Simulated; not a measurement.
A structure of (Bi,Sb)2O2Se alloy cell BiO8Sb7Se4 (Bi2O2Se type start) off equilibrium:

```yaml
crystal:
  lattice:
    - [1.87766, -1.87767, -6.41655]
    - [-0.03047, -7.68209, 0.04647]
    - [-7.68204, -0.03047, -0.04647]
  atoms:
    - { symbol: Sb, position: [0.28987, 0.69513, 0.36237] }
    - { symbol: Sb, position: [0.31320, 0.64669, 0.85331] }
    - { symbol: Sb, position: [0.32459, 0.16745, 0.33256] }
    - { symbol: Sb, position: [0.28988, 0.13763, 0.80489] }
    - { symbol: Sb, position: [0.67767, 0.81793, 0.17066] }
    - { symbol: Bi, position: [0.73759, 0.81291, 0.68709] }
    - { symbol: Sb, position: [0.68422, 0.31977, 0.18023] }
    - { symbol: Sb, position: [0.67767, 0.32935, 0.68206] }
    - { symbol: Se, position: [0.97439, 0.56538, 0.47449] }
    - { symbol: Se, position: [0.00311, 0.52821, 0.97176] }
    - { symbol: Se, position: [0.04747, 0.01351, 0.48650] }
    - { symbol: Se, position: [0.97440, 0.02550, 0.93463] }
    - { symbol: O, position: [0.50634, 0.61237, 0.12831] }
    - { symbol: O, position: [0.49411, 0.61161, 0.62974] }
    - { symbol: O, position: [0.51415, 0.11742, 0.14345] }
    - { symbol: O, position: [0.48837, 0.12917, 0.62852] }
    - { symbol: O, position: [0.51415, 0.35654, 0.38258] }
    - { symbol: O, position: [0.50634, 0.37170, 0.88764] }
    - { symbol: O, position: [0.48836, 0.87149, 0.37083] }
    - { symbol: O, position: [0.49411, 0.87025, 0.88839] }
```

Level of theory: PBE (plane waves to 420 eV, PAW). Scalar-relativistic, without spin–orbit coupling. Its k-point mesh 4×3×3, Fermi–Dirac width 0.01 eV.

Question: What forces act on the atoms (eV/Å, in the order given), and what is the pressure?

Answer: 
```json
[
 {"atom": "Sb1", "Fx": "-0.438", "Fy": "0.100", "Fz": "0.475"},
 {"atom": "Sb2", "Fx": "0.028", "Fy": "-0.028", "Fz": "0.337"},
 {"atom": "Sb3", "Fx": "-0.052", "Fy": "0.052", "Fz": "-0.109"},
 {"atom": "Sb4", "Fx": "-0.100", "Fy": "0.438", "Fz": "0.475"},
 {"atom": "Sb5", "Fx": "0.011", "Fy": "0.106", "Fz": "-0.294"},
 {"atom": "Bi6", "Fx": "-0.381", "Fy": "0.381", "Fz": "-0.899"},
 {"atom": "Sb7", "Fx": "0.038", "Fy": "-0.038", "Fz": "-0.048"},
 {"atom": "Sb8", "Fx": "-0.106", "Fy": "-0.011", "Fz": "-0.295"},
 {"atom": "Se9", "Fx": "-0.363", "Fy": "0.651", "Fz": "-0.206"},
 {"atom": "Se10", "Fx": "-0.188", "Fy": "0.188", "Fz": "0.470"},
 {"atom": "Se11", "Fx": "-0.322", "Fy": "0.323", "Fz": "-0.173"},
 {"atom": "Se12", "Fx": "-0.651", "Fy": "0.363", "Fz": "-0.206"},
 {"atom": "O13", "Fx": "0.189", "Fy": "-0.109", "Fz": "-0.208"},
 {"atom": "O14", "Fx": "0.415", "Fy": "-0.152", "Fz": "0.411"},
 {"atom": "O15", "Fx": "0.011", "Fy": "-0.304", "Fz": "0.008"},
 {"atom": "O16", "Fx": "0.769", "Fy": "-0.575", "Fz": "0.025"},
 {"atom": "O17", "Fx": "0.304", "Fy": "-0.011", "Fz": "0.008"},
 {"atom": "O18", "Fx": "0.109", "Fy": "-0.188", "Fz": "-0.208"},
 {"atom": "O19", "Fx": "0.575", "Fy": "-0.770", "Fz": "0.025"},
 {"atom": "O20", "Fx": "0.152", "Fy": "-0.415", "Fz": "0.411"}
]
```

Pressure: 0.89 GPa.
